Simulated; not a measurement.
## A computed series for hypothetical R-3m KTlS2: pressure series

The parent structure is KTlS₂ (space group R-3m, No. 166; a = 3.984 Å, c = 21.707 Å (hexagonal axes); a hypothetical phase, not in the database extracts checked).

Cell and atoms are relaxed at each pressure.

Computed with PBEsol (PAW, without spin-orbit coupling).

Candidates:
(a) pressure 9 GPa
(b) pressure 22.5 GPa
(c) pressure 2.1 GPa

Before the change:

- Width of the top valence band = 0.50 eV

Order them by width of the top valence band, lowest first.

(c) pressure 2.1 GPa (0.55 eV), (a) pressure 9 GPa (0.65 eV), (b) pressure 22.5 GPa (0.83 eV)

Spin-orbit coupling, missing from the scalar runs, can matter with Tl. The levels and masses belong to the bands next to the band gap. Load acts through the strain it causes; cell and atoms are relaxed under it. Whether these cells are dynamically stable was not tested. No other phases were tried under pressure.
